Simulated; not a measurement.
Consider ZrSe₂ in the CdI2 type structure (space group P-3m1, No. 164; a = 3.735 Å, c = 6.032 Å; layered, stacked along the Cartesian z axis). Axes: x lies along a and z along c of the hexagonal cell.

Structures relaxed with DFT with PBE-D3(BJ), PAW potentials and a 420 eV plane-wave cutoff, no spin-orbit coupling.

Base:

Simulated powder pattern, Cu Kα1, λ = 1.54056 Å (kinematic, ideal powder, no thermal factors, no anomalous dispersion; the 14 strongest lines at most, above 2 %, up to 2θ = 90°):

```json
[
 {"2θ (°)": "14.67", "I/Imax (%)": "22", "hkl": "(001)"},
 {"2θ (°)": "31.35", "I/Imax (%)": "100", "hkl": "(011)"},
 {"2θ (°)": "40.88", "I/Imax (%)": "50", "hkl": "(102)"},
 {"2θ (°)": "48.72", "I/Imax (%)": "31", "hkl": "(110)"},
 {"2θ (°)": "51.16", "I/Imax (%)": "5.2", "hkl": "(111)"},
 {"2θ (°)": "53.63", "I/Imax (%)": "17", "hkl": "(103)"},
 {"2θ (°)": "59.09", "I/Imax (%)": "16", "hkl": "(201)"},
 {"2θ (°)": "65.43", "I/Imax (%)": "12", "hkl": "(022)"},
 {"2θ (°)": "68.52", "I/Imax (%)": "6.6", "hkl": "(113)"},
 {"2θ (°)": "75.36", "I/Imax (%)": "6.0", "hkl": "(023)"},
 {"2θ (°)": "80.01", "I/Imax (%)": "13", "hkl": "(121)"},
 {"2θ (°)": "82.08", "I/Imax (%)": "13", "hkl": "(114)"},
 {"2θ (°)": "85.66", "I/Imax (%)": "12", "hkl": "(212)"},
 {"2θ (°)": "85.92", "I/Imax (%)": "6.2", "hkl": "(015)"}
]
```

After one change:

Simulated powder pattern, Cu Kα1, λ = 1.54056 Å (kinematic, ideal powder, no thermal factors, no anomalous dispersion; the 14 strongest lines at most, above 2 %, up to 2θ = 90°):

```json
[
 {"2θ (°)": "14.67", "I/Imax (%)": "34"},
 {"2θ (°)": "31.17", "I/Imax (%)": "100"},
 {"2θ (°)": "31.35", "I/Imax (%)": "50"},
 {"2θ (°)": "40.73", "I/Imax (%)": "50"},
 {"2θ (°)": "40.88", "I/Imax (%)": "24"},
 {"2θ (°)": "48.21", "I/Imax (%)": "16"},
 {"2θ (°)": "48.59", "I/Imax (%)": "31"},
 {"2θ (°)": "53.51", "I/Imax (%)": "17"},
 {"2θ (°)": "53.63", "I/Imax (%)": "8.5"},
 {"2θ (°)": "58.64", "I/Imax (%)": "16"},
 {"2θ (°)": "59.09", "I/Imax (%)": "7.8"},
 {"2θ (°)": "61.44", "I/Imax (%)": "7.1"},
 {"2θ (°)": "65.00", "I/Imax (%)": "12"},
 {"2θ (°)": "81.98", "I/Imax (%)": "13"}
]
```

Question: Name the change that was made.
A. uniaxial strain ε_xx = −2.50 %
B. uniaxial strain ε_xx = +1.00 %
C. uniaxial strain ε_xx = −2.00 %
D. uniaxial strain ε_xx = −1.00 %

Answer: B, uniaxial strain ε_xx = +1.00 %. Its volume per atom is 24.53 Å³ against 24.29 Å³, and its space group is C2/m (No. 12).

Stability against distortions was not tested. All final runs are without spin polarisation.
